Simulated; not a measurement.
We consider Sr₄N₂O (model structure, started from the Ca4P2O type, I4/mmm, No. 139, 7 atoms in the cell), described by HSE06 (PAW).

Settings: plane-wave cutoff 460 eV, 8×8×8 k mesh, Fermi–Dirac smearing 0.05 eV, scalar-relativistic PAW data made under PBE.

Cell (relaxed with PBEsol):

Sr4N2O is modelled in the tetragonal space group I4/mmm (No. 139), Pearson symbol tI14. Cell: a = 4.6314 Å, b = 4.6314 Å, c = 13.6256 Å, α = 90.00°, β = 90.00°, γ = 90.00°. Sr1 on 4e is surrounded by 1 N at 2.427 Å and 4 N at 3.385 Å and 1 O at 2.621 Å. Sr2 on 4c is coordinated by 2 O at 2.316 Å and 4 N at 2.912 Å (octahedral). N on 4e sees 1 Sr at 2.427 Å and 4 Sr at 2.912 Å and 4 Sr at 3.385 Å. O on 2a sees 4 Sr at 2.316 Å and 2 Sr at 2.621 Å (octahedral). (Neighbours: up to the widest gap in distance over summed covalent radii, below 1.35, at either atom; cation-cation and far metal-metal contacts left out.)
(The calculation used a cell of 7 atoms; values per cell refer to that cell.)

### Question
Give the computed band gap and smallest direct gap on the k points sampled.

### Answer

- band gap: 0.85 eV (on the SCF k mesh)
- smallest direct gap on the k points sampled: 0.88 eV

Note: PBE has no gap here, and a hybrid on a coarse mesh can open a false one; the relaxation could raise the start's symmetry but not lower it, so the cell can be a saddle point; cell and atoms aren't relaxed at this level (largest force component 0.19 eV/Å, pressure 1.0 GPa).

Spin–orbit coupling is not included.

A model structure was made by putting elements into a prototype or built by hand; it is no filed structure, need not be a known phase, and can be a saddle point held by its symmetry.
